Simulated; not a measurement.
A geometry from early in the relaxation of C on the 1x1 (110) surface of bcc W, one in a 1x1 cell, started at the site 'hollow W-W-W'.

```
CELL_PARAMETERS angstrom
      2.75768     0.00000     0.00000
     -0.91923     2.59996     0.00000
      0.00000     0.00000    26.00000
ATOMIC_POSITIONS crystal
  W  0.50000 0.50000 0.37289
  W  0.00000 0.00000 0.45653
  W  0.49811 0.50188 0.54354
  W  0.98907 0.01093 0.63377
  C  0.38809 0.61191 0.68766
```

Model: 5-atom slab, 6.6 Å thick at the start under the adsorbate (thin: gaps and levels are the slab's own), 12x12x1 mesh, Fermi-Dirac 0.1 eV, dipole correction, one frame; symmetry of the start imposed; no spin, no spin-orbit, no U, no dispersion correction.

Task: Which of the free atoms feel forces over three tenths of the largest with PBE, and what are they? Held atoms (counted from 1): 1, 2.

Result: 

| atom | Fx (eV/Å) | Fy | Fz |
|---|---|---|---|
| C5 | 0.40 | -0.28 | -2.75 |
| W4 | -0.40 | 0.29 | 2.10 |
